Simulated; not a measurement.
For Sc (P6₂22, No. 180; start mp-601273; another form than the element's usual one), LDA (plane waves, PAW) gives:

| Quantity | Value |
|---|---|
| equilibrium lattice constant a | 3.145 Å |
| lattice parameter c | 7.862 Å |
| bulk modulus B0 | 56.4 GPa |
| cohesive energy | 4.77 eV/atom |

Q: What does r²SCAN (plane waves, PAW) give for the same quantities?

A: 
- lattice constant a: 3.262 Å (increases by 3.7 %)
- lattice parameter c: 8.144 Å (grows by 3.6 %)
- bulk modulus: 52.1 GPa (shrinks by 7.6 %)
- cohesive energy: 3.85 eV/atom (shrinks by 0.92 eV/atom)

Changes are worked out from the printed values.

Unless a cell is named, each level is at its own relaxed cell (LDA 22.45, r²SCAN 25.02 Å³/atom).

Caveats: the bulk modulus is −V dP/dV from two relaxed cells at ±2 % in volume (LDA, r²SCAN); the relaxation could not lower the start's symmetry, so the cell can be a saddle point above a distorted one (LDA, r²SCAN). The program's density-functional and Hartree–Fock values are scalar-relativistic unless marked +SOC, with PAW data made under PBE.

A start named mp-… is a Materials Project structure, which can be a computed phase never made.
